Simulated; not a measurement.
Results of PBE-D3(BJ) (PAW) for Si2N2O (Cmc2₁, No. 36).

Run with plane-wave cutoff 500 eV, scalar-relativistic PAW data made under PBE.

Computed at the level's own relaxed cell.

### Question
Estimate the volume per atom that the calculation returns.

### Answer

- volume per atom: 11.89 Å³/atom
